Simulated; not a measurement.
A structure of Y-slab on SnS2 (a run towards one local minimum of the spacing) (SnS2 octahedral (1T); with S of the lower layer towards Y of the upper; layers strained to one cell) off equilibrium:

```
CELL_PARAMETERS angstrom
      3.66429     0.00000     0.00000
     -1.83214     3.17337     0.00000
      0.00000     0.00000    32.29000
ATOMIC_POSITIONS crystal
  S  0.66667 0.33333 0.27872
  Sn 0.00000 0.00000 0.32456
  S  0.33333 0.66667 0.37039
  Y  0.00000 0.00000 0.46020
  Y  0.33333 0.66667 0.54723
  Y  0.00000 0.00000 0.63425
  Y  0.33333 0.66667 0.72128
```

All values below come from PBE (plane waves to 420 eV, PAW). Spin–orbit coupling is left out. Its k-point mesh 15×15×1, Fermi–Dirac width 0.05 eV. A dipole correction is on.

Problem. What forces act on the atoms (eV/Å, in the order given)?

Solution. 
| atom | Fx | Fy | Fz |
|---|---|---|---|
| S1 | 0.000 | 0.000 | -0.053 |
| Sn2 | 0.000 | 0.000 | -1.125 |
| S3 | 0.000 | 0.000 | 1.960 |
| Y4 | 0.000 | 0.000 | -0.646 |
| Y5 | 0.000 | 0.000 | -0.288 |
| Y6 | 0.000 | 0.000 | 0.231 |
| Y7 | 0.000 | 0.000 | -0.079 |
